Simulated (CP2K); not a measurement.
Several settings converged on a (001) slab of CsCaH3 (cut from a parent of space group no. 221; 10 atoms in the cell)

```
CELL_PARAMETERS angstrom
      4.59808     0.00000     0.00000
      0.00000     4.59808     0.00000
      0.00000     0.00000    20.89709
ATOMIC_POSITIONS crystal
  Cs 0.00000 0.00000 0.44499
  Ca 0.50000 0.50000 0.33498
  H  0.50000 0.00000 0.33498
  H  0.00000 0.50000 0.33498
  H  0.50000 0.50000 0.44499
  Cs 0.00000 0.00000 0.66502
  Ca 0.50000 0.50000 0.55501
  H  0.50000 0.00000 0.55501
  H  0.00000 0.50000 0.55501
  H  0.50000 0.50000 0.66502
```

Base method: LDA (Pade form), GPW, DZVP-MOLOPT-SR-GTH basis, GTH-PADE potentials (GTH_POTENTIALS) run with CP2K 2026.2.

Base settings: CUTOFF = 500 Ry; REL_CUTOFF = 40 Ry; SMEAR/METHOD = FERMI_DIRAC; ELECTRONIC_TEMPERATURE = 580.23 K; KPOINTS/SCHEME = MONKHORST-PACK 3 3 1; XC_FUNCTIONAL = PADE; Cs/BASIS_SET = DZVP-MOLOPT-SR-GTH-q9; Cs/POTENTIAL = GTH-PADE-q9; Ca/BASIS_SET = DZVP-MOLOPT-SR-GTH-q10; Ca/POTENTIAL = GTH-PADE-q10.

Core times come from one kind of shared machine, to one figure; runs under 30 s give none.

**The vacuum**

The mesh stays at the base's, so the ladder's end is converged at best in this setting alone.

Only quantities that move along the ladder and can be compared are tabulated; forces are left out, as grid noise moves with the cell.

| vacuum between outermost atoms (Å) | free energy less the last step's (meV/atom) | gap on the mesh (eV) | core time / last (rough) |
|---|---|---|---|
| 3.0 | -77.96 | 3.229 | 0.2 |
| 5.0 | -10.72 | 2.779 | 0.2 |
| 7.0 | -1.66 | 2.815 | 0.4 |
| 10.0 | -0.52 | 3.238 | 0.4 |
| 14.0 | -0.27 | 3.205 | 0.4 |
| 30.0 | 0.00 | 3.132 | 1 |

Smallest vacuum between outermost atoms (Å) that holds the gap on the mesh within 0.05 eV: not settled: the last two steps still differ by 0.073 eV, over half the tolerance, so the ladder does not show it.

Smallest vacuum between outermost atoms (Å) that holds the free energy within 5 meV/atom of the last step, with all finer ones: 7.0, at about 0.4 of the last step's time; the step before is off by 11 meV/atom.

**The k-point mesh**

Moved along: GAMMA_CENTERED.

Only quantities that move along the ladder and can be compared are tabulated.

| KPOINTS/SCHEME | free energy less the last step's (meV/atom) | largest difference of a force vector from the last step's (eV/Å) | gap on the mesh (eV) |
|---|---|---|---|
| MONKHORST-PACK 2 2 1 | 24.61 | 0.131 | 2.600 |
| MONKHORST-PACK 3 3 1 | 0.64 | 0.019 | 3.205 |
| MONKHORST-PACK 5 5 1 | 0.68 | 0.003 | 2.912 |
| MONKHORST-PACK 7 7 1 | 0.27 | 0.001 | 2.801 |
| MONKHORST-PACK 10 10 1 | 0.06 | 0.000 | 2.680 |
| MONKHORST-PACK 14 14 1 | 0.00 | 0.000 | 2.680 |

Coarsest KPOINTS/SCHEME that holds the free energy within 0.5 meV/atom of the last step, with all finer ones: MONKHORST-PACK 7 7 1; the step before is off by 0.68 meV/atom.

Coarsest KPOINTS/SCHEME that holds the forces within 0.01 eV/Å of the last step, with all finer ones: MONKHORST-PACK 5 5 1; the step before is off by 0.019 eV/Å.

On the base run: the starting cell comes from a database of computed structures (which also holds hypothetical and non-ambient phases and stackings), without a prior relaxation at this level. The slab is cut from that crystal, and its faces are unrelaxed. Its lattice was rescaled by up to half a per cent. The two faces of this cut differ, and no dipole correction was used. Values carry the incompleteness of an atom-centred basis. Another mesh or the band path of this cell gives a smaller gap, so this value is not converged in the mesh.

Left out of this page: 1 run of the series outside the window shown, repeating another row's setting, or not comparable.
